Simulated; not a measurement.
## BeSe: response to strain

The reference is BeSe in the zinc blende structure (space group F-43m, No. 216).

```xyz
2
Lattice="0.0000 2.5888 2.5888 2.5888 0.0000 2.5888 2.5888 2.5888 0.0000" Properties=species:S:1:pos:R:3 pbc="T T T"
Se     3.8832     3.8832     3.8832
Be     0.0000     0.0000     0.0000
```

Cartesian axes are those of the cell as printed.

Strains are applied to the cell and any free atomic positions relax; under biaxial strain the out-of-plane vector relaxes too; under stress the whole cell relaxes.

Level of theory: PBE, PAW, cutoff 420 eV, scalar-relativistic without spin-orbit coupling, earlier PAW set.

Notes on the quantities. pressure: mean of the normal stresses, compression positive.

| change | band gap | smallest direct gap | pressure |
|---|---|---|---|
| base | 2.67 eV | 4.22 eV | 0.0 kbar |
| biaxial strain −3.91 %, plane normal [111], relaxed out of plane | 2.31 eV | 3.90 eV | 55.7 kbar |
| biaxial strain +2.77 %, plane normal [111], relaxed out of plane | 2.60 eV | 3.68 eV | -29.9 kbar |
| biaxial strain +4.20 %, plane normal [111], relaxed out of plane | 2.56 eV | 3.41 eV | -42.7 kbar |
| isotropic strain −1.99 % | 2.54 eV | 4.67 eV | 50.9 kbar |
| isotropic strain −0.91 % | 2.62 eV | 4.43 eV | 21.7 kbar |
| isotropic strain +0.61 % | 2.71 eV | 4.09 eV | -13.2 kbar |
| isotropic strain +5.35 % | 2.95 eV | 3.16 eV | -86.5 kbar |
| uniaxial stress, 5 GPa tension along x | 2.49 eV | 3.92 eV | – |
| tensor shear ε_xy = −3.99 % | ___ | ___ | ___ |

### Question
Some entries are withheld; estimate them.

### Answer

- tensor shear ε_xy = −3.99 %, band gap: 2.16 eV
- tensor shear ε_xy = −3.99 %, smallest direct gap: 3.53 eV
- tensor shear ε_xy = −3.99 %, pressure: 3.1 kbar

Stability under load was not tested beyond the relaxation.
